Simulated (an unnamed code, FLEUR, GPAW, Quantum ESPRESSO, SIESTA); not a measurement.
## NiAgSe2 (R3m, 4 atoms in the cell) computed with different codes at matched settings

Self-consistent single point.

```yaml
crystal:
  lattice:
    - [1.82065, 1.05115, 6.92032]
    - [-1.82065, 1.05115, 6.92032]
    - [0.00000, -2.10231, 6.92032]
  atoms:
    - { symbol: Ni, position: [0.00286, 0.00286, 0.00286] }
    - { symbol: Ag, position: [0.85108, 0.85108, 0.85108] }
    - { symbol: Se, position: [0.72768, 0.72768, 0.72768] }
    - { symbol: Se, position: [0.27439, 0.27439, 0.27439] }
```

Shared settings, as the unnamed code writes them: kpoints.mp_grid.grid = 3 3 3; scf.occupations.method = gaussian; scf.occupations.width = 0.1 eV. Potentials and cutoffs stand in the table.

| code | model | pressure (GPa) | largest force (eV/Å) | cutoff |
|---|---|---|---|---|
| Quantum ESPRESSO | PBEsol, PSlibrary ultrasoft (PBE) pseudopotentials | -4.75 | 0.264 | 50 Ry |
| unnamed code | PBEsol, PAW files made with PBE | -4.89 | 0.295 | default |
| SIESTA | GGA PBEsol, numerical atomic orbitals DZP, PseudoDojo PBEsol standard norm-conserving potentials (rewritten from UPF to PSML) | -4.53 | 0.184 | grid 300 Ry |
| FLEUR | PBEsol, all-electron FLAPW (FLEUR), scalar-relativistic valence | – | 0.244 | Kmax 4.2 1/bohr |
| GPAW | PBEsol, GPAW PAW datasets PBEsol (made by gpaw-setup) | -4.49 | 0.266 | 800 eV |

Size of the force on each atom (eV/Å): Sizes of forces hide their directions.

```
code                Ni1    Ag2    Se3    Se4
----------------  -----  -----  -----  -----
Quantum ESPRESSO  0.130  0.053  0.264  0.080
unnamed           0.135  0.035  0.295  0.126
SIESTA            0.113  0.078  0.014  0.184
FLEUR             0.127  0.043  0.244  0.075
GPAW              0.133  0.023  0.266  0.110
```

A dash marks a value that a program does not give, or that is left out as unsure.

On the unnamed code's run: spin polarisation is off; with an odd number of electrons in the cell that forces a metal, and a magnetic state may lie lower.

The spread over the programs that give each value: pressure within 0.40 GPa; largest force within 0.111 eV/Å.

SIESTA uses small atom-centred bases, whose incompleteness enters pressures, forces and empty levels differently from a plane-wave cutoff. FLEUR treats all electrons, but the usual bases taken here (sphere radii, linearisation, local orbitals, empty states) were not tested for convergence, so the values are no reference for the others. The unnamed code's pressure is given at a fixed set of plane waves, as the other plane-wave codes print theirs; with its correction for the finite basis it is -4.86 GPa. In the force vectors, SIESTA (by 0.294) lies more than 0.08 eV/Å from the median of the plane-wave programs.

On the base mesh (7 7 7) the same programs gave: the unnamed code pressure -4.63 GPa; Quantum ESPRESSO pressure -4.49 GPa; GPAW pressure -4.23 GPa; SIESTA pressure -4.33 GPa.

The starting cell comes from a database of computed structures (which also holds hypothetical and non-ambient phases and stackings), without a prior relaxation at this level.

Left out of this page: CP2K (on another mesh); Elk (not drawn, or without a comparable value).

Keys are those of the unnamed code.
